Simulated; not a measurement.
SnPd3 (Pm-3m, No. 221) was calculated with PBE (PAW).

Run with plane-wave cutoff 500 eV, scalar-relativistic PAW data made under PBE.

Computed at the level's own relaxed cell.

Give the computed equilibrium volume per atom and equilibrium lattice constant a.


equilibrium volume per atom: 16.47 Å³/atom
equilibrium lattice constant a: 4.039 Å

Note: the volume lies 6 % above that of the published cell.

Spin–orbit coupling is not included.

The result took roughly 80 core-seconds.
